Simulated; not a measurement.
Surface energy of the (332) surface of fcc Pt in its 1x1 cell, outermost plane spacing 0.42 Å in the ideal cut, worked from total energies, which count from the potentials' own zero.

All values below come from RPBE, at the PBE geometry (plane waves to 420 eV, PAW).

Model: 25-atom slab, 10.2 Å thick at the start (thin: gaps and levels are the slab's own), 13x3x1 mesh, Fermi-Dirac 0.1 eV, dipole correction, single point; on the structure that PBE left under its start's symmetry; no spin, no spin-orbit, no U.

```json
[
 {"quantity": "slab, Pt25", "value": "-313413.5151 eV"},
 {"quantity": "bulk cell, Pt, on the slab's in-plane mesh", "value": "-12536.7849 eV"},
 {"quantity": "area of one face", "value": "36.963 Å²"}
]
```

Problem. What surface energy follows, as the mean over the slab's two faces?

Solution. the slab holds N = 25 bulk cells, so E(slab) − N·E(bulk) = 6.106 eV. Divided by 2A = 73.93 Å² this is 82.6 meV/Å², and with 1 eV/Å² = 16.02 J/m², γ = 1.32 J/m².
